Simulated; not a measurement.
The starting structures come from a database of crystals and need not be the phases stable at ambient conditions.

 Where the default PAW files enter, the runs use the earlier of the program's two default sets.

Crystal: Al₂CdS₄ (I-4, not sure to be the ambient phase, 7 atoms a cell, 22.7 Å³ an atom); both levels run on this one cell.

Complex bands along the normal of (001) by the program (plane waves, PAW, no spin-orbit coupling). r2SCAN gives a gap of 3.37 eV and a slowest mid-gap decay of 0.277 1/Å.

What does PBE give on the same cell, and what does that do to the current through 2 nm?

Gap 2.83 eV, κ = 0.248 1/Å. The mid-gap transmission through 2 nm changes by exp(2 × 20 × (0.277 − 0.248)) = a factor of 3.2 against r2SCAN.

The program is a first-principles code.
